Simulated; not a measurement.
## V3Ge: pressure series

Start from V3Ge in the A15 (Cr3Si type) structure (space group Pm-3n, No. 223).

Space group Pm-3n (No. 223); a = b = c = 4.705 Å, α = β = γ = 90.00°

| atom | site | symmetry | x | y | z |
|---|---|---|---|---|---|
| V | 6c | -4m.2 | 0.0000 | 0.5000 | 0.2500 |
| Ge | 2a | m-3. | 0.0000 | 0.0000 | 0.0000 |

Cell and atoms are relaxed at each pressure.

The values are results of PBEsol (plane waves to 420 eV, PAW, scalar-relativistic without spin-orbit coupling), not measurements.

```csv
case,shortest interatomic distance,density
base,2.352 Å,7.19 g/cm³
pressure −2 GPa,2.360 Å,7.12 g/cm³
pressure −1 GPa,2.356 Å,7.15 g/cm³
pressure 0.3 GPa,2.351 Å,7.20 g/cm³
pressure 0.7 GPa,2.350 Å,7.22 g/cm³
pressure 1.5 GPa,___,___
pressure 3 GPa,2.341 Å,7.30 g/cm³
pressure 5 GPa,2.334 Å,7.36 g/cm³
pressure 7.5 GPa,2.325 Å,7.45 g/cm³
pressure 10 GPa,2.317 Å,7.53 g/cm³
```

Problem. What belongs in the blanks?

Solution. 
- pressure 1.5 GPa, shortest interatomic distance: 2.347 Å
- pressure 1.5 GPa, density: 7.24 g/cm³

Load acts through the strain it causes; cell and atoms are relaxed under it. Whether these cells are dynamically stable was not tested. Competing high-pressure phases were not computed. Starting moments died away, wholly or in part, for the base; another magnetic solution may exist. All final runs are without spin polarisation.

The program is a first-principles code.
